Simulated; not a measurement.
# Worked sum: adsorption energy of NH3 on slab B, per molecule

Subject: the adsorption energy of NH3 on slab B, per molecule. Reaction: cell B + NH3 (gas) → cell A. A negative value means that the right-hand side lies lower.

A: a slab of TiSi2 (Fddd) cut along (001), 28 atoms, oblique cell of 9.57 × 4.78 Å (39.8 Å²), symmetry P1 within 0.02 Å, 9.3 Å thick under 16 Å of vacuum, in-plane vectors held at the crystal's; planes from bottom to top: Ti2Si4 × 4 | H3N, its two faces unlike (dipole correction applied); added, foreign or displaced atoms, above the top plane: NH3 bound through N to 1 Ti at 2.27 Å; against B it holds NH3 more, on a cell with six atoms a plane. Spin state of A with PBE: run without spin.

B: a slab of TiSi2 (Fddd) cut along (001), 24 atoms, oblique cell of 9.57 × 4.78 Å (39.8 Å²), symmetry P2/c within 0.02 Å, 6.4 Å thick under 16 Å of vacuum, in-plane vectors held at the crystal's; planes from bottom to top: Ti2Si4 × 4; all atoms within 0.5 Å of the crystal's sites, so no reconstruction; spin state with PBE: run without spin.

The program with PAW potentials; structures come from PBE relaxations, nuclei static, no net charge. The program runs with its PAW set soft_1. Other levels take these structures. The lattices are those relaxed with PBE, so at other levels the solids can be strained, which adds to the spread. Larger cells are relaxed from a start prepared with the learned potential CHGNet till forces fall under 0.03 eV/Å, which some starts already meet. A dispersion term (D3(BJ), or D4 for r2SCAN) was computed beside these levels and is taken off wherever the name lacks it. Space groups of crystals are read within 0.01 Å.

Total energies of the cells in eV, at zero smearing width. They compare only within one column; the weights balance every element.

| cell | atoms | weight | r2SCAN | PBEsol |
|---|---|---|---|---|
| A: TiSi2(001) slab with NH3 | 28 | +1 | -30697.40390 | -30167.99237 |
| B: TiSi2(001) slab | 24 | −1 | -30262.48989 | -29740.25673 |
| NH3 (gas) | 4 | −1 | -433.65330 | -426.51560 |

r2SCAN: (-30697.40390) − (-30262.48989) − (-433.65330) = -1.261 eV.

PBEsol: (-30167.99237) − (-29740.25673) − (-426.51560) = -1.220 eV.

What follows from the r2SCAN value: Per mole of the reaction as written, -1.261 eV × 96.485 = -121.7 kJ.

If desorption has no barrier beyond this energy and an assumed prefactor of 10^13 s⁻¹, the residence time 10^-13 s × exp(1.26 eV/k_BT) is 1.5×10^8 s at 300 K and 3.8×10^-3 s at 600 K.
